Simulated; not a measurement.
## La2O3 with two functionals, pressure 100 GPa

Consider La2O3 (space group P-3m1, No. 164; a = 3.9403 Å, c = 6.1880 Å).

(Cell as relaxed with PBE.)

Levels (PAW): PBE (420 eV, scalar-relativistic without spin-orbit coupling); PBEsol (420 eV, no SOC).

Each level relaxes its own structure.

```
base                      PBE    PBEsol
-------------------  --------  --------
volume per atom      16.64 Å³  15.96 Å³
lattice parameter a   3.940 Å   3.906 Å
band gap              3.83 eV   3.77 eV
```

One thing is altered: a hydrostatic pressure of 100 GPa.

| quantity | PBE | PBEsol |
|---|---|---|
| valley order (the lowest conduction-band minima on the path, energy above the VBM, named in the base's zone) | Γ 3.62 eV; K (1/3, 1/3, 0) 3.65 eV | ___ |
| shift of the gap caused by the change | -0.22 eV | ___ |

Problem. Predict the PBEsol column.

Solution. 
- valley order (the lowest conduction-band minima on the path, energy above the VBM, named in the base's zone), PBEsol: Γ 3.46 eV; K (1/3, 1/3, 0) 3.53 eV
- shift of the gap caused by the change, PBEsol: -0.31 eV

Both order the valleys alike; PBE's shift of the gap caused by the change lies 0.096 eV above PBEsol's. Neither level is exact; PBEsol is the comparison here, not a measurement.

Load acts through the strain it causes; cell and atoms are relaxed under it. No phonon test of stability was made. Competing high-pressure phases were not computed.
